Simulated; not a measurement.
Worked example: self-consistent single point of Na3Y (Pm-3m, 4 atoms in the cell) in the unnamed code.

Computed with PBE with spin-orbit coupling (plane waves, PAW; the unnamed code).

```
CELL_PARAMETERS angstrom
      4.93961     0.00000     0.00000
      0.00000     4.93961     0.00000
      0.00000     0.00000     4.93961
ATOMIC_POSITIONS crystal
  Na 0.00000 0.50000 0.50000
  Na 0.50000 0.50000 0.00000
  Na 0.50000 0.00000 0.50000
  Y  0.00000 0.00000 0.00000
```

Reference input (self-consistent single point, DFT, LDA (PW92), plane waves, default PAW files made with PBE): basis.ecutwfc = 30.9 Ry; kpoints.mp_grid.grid = 6 6 6; kpoints.mp_grid.shift = 0.5 0.5 0.5; hamiltonian.xc = lda; hamiltonian.pseudopotentials = {kind: paw} (the program's default PAW files); scf.occupations.method = cold; scf.occupations.width = 0.01 Ry. This run's input differs from it in these lines:

Unnamed-code input:
```diff
@@ -15,4 +15,7 @@
 hamiltonian:
-  xc: lda
+  xc: pbe
   pseudopotentials: { kind: paw }
+magnetization:
+  noncollinear: true
+  spin_orbit: true
 scf:
```

Log, with long lists cut:

```
SCF iter   1: F=—  HF=-8307.350190 eV  |F-HF|=—  |Δ(HF+E_count)|=         —  Δρ=1.41e-2  dr2=6.43e-1  dr2_m=0.00e0 (ungated)  ethr=3.10e-3  |M|=0.00e0 ∫|m|=0.00e0 μB  |m|>n=0.0e0 m-floor=0.0e0 τ_xc=0.0e0  β_m=0.30  ⟨swp⟩=7.9  Hψ=1126  notcnv=0
all-band conjugate gradients solve this SCF's bands
preconditioner: auto → Kerker (q_TF=auto, 2.251 Å⁻¹)
spin=Noncollinear: Kerker preconditioning applied to the charge; magnetization (m_x, m_y, m_z) channels mix plain (no charge-response kernel on spin).
   [... lines left out ...]
SCF iter   8: F=—  HF=-8307.179374 eV  |F-HF|=—  |Δ(HF+E_count)|=   2.02e-8  S|Δr|=    0.00e0  Δρ=1.12e-5  dr2=2.70e-7  dr2_m=0.00e0 (ungated)  ethr=9.30e-9  |M|=0.00e0 ∫|m|=0.00e0 μB  |m|>n=0.0e0 m-floor=0.0e0 τ_xc=0.0e0  β_m=0.99  ⟨swp⟩=2.0  [...]
SCF iter   9: F=-8307.179374 eV  HF=-8307.179374 eV  |F-HF|=4.73e-11  |Δ(HF+E_count)|=   3.04e-8  S|Δr|=    0.00e0  Δρ=2.09e-6  dr2=5.63e-9  dr2_m=0.00e0 (ungated)  ethr=2.63e-10  |M|=0.00e0 ∫|m|=0.00e0 μB  |m|>n=0.0e0 m-floor=0.0e0 τ_xc=0.0e0  [...]
SCF 1 converged in 9 iterations: F = -8307.179374 eV  dr2 = 5.63e-9
Stability not checked (fill_not_monotonic)
Magnetization: |M| = 0.0000 μB,  M = (+0.0000, +0.0000, +0.0000) μB
Absolute magnetization: 0.0000 μB (∫|m|)
  site 0: m = (+0.0000, +0.0000, +0.0000) μB, |m| = 0.0000 μB  (R = 1.44 Å)
  site 1: m = (+0.0000, +0.0000, +0.0000) μB, |m| = 0.0000 μB  (R = 1.44 Å)
  site 2: m = (+0.0000, +0.0000, +0.0000) μB, |m| = 0.0000 μB  (R = 1.44 Å)
  site 3: m = (+0.0000, +0.0000, +0.0000) μB, |m| = 0.0000 μB  (R = 1.44 Å)
Free energy (F): -8307.179374 eV
Internal energy: -8307.165251 eV  (E = F + TS)
E sigma→0 (E₀):  -8307.174667 eV
   [... lines left out ...]
Fermi energy:    4.499568 eV
   [... lines left out ...]
  atom   1  Na     0.00000000    -0.00000000     0.00000000
   [... zero for the other atoms too ...]
--- Stress (GPa, compression-positive) ---
        2.389429       0.000000       0.000000
        0.000000       2.389429       0.000000
        0.000000       0.000000       2.389429
  P = ⅓ Tr σ = 2.3894 GPa (23.894 kbar)
  The stress holds the Pulay correction. Without it, at fixed plane waves, as pw.x and ABINIT print it: P = 2.3866 GPa
```

The run converged in 9 iterations. No starting moments were set, and the exchange–correlation magnetic field was held at zero, so the zero moments in the log are imposed and don't show that the ground state is non-magnetic. Against the reference run the pressure goes from 0.61 to 2.39 GPa.

The starting cell was generated: these elements placed on a structure prototype, without a prior relaxation; it need not be a known phase or ordering of this composition. Its lattice was rescaled by a random factor within 2.5 % of one. The unnamed code's pressure includes its estimate of the finite-basis (Pulay) stress.
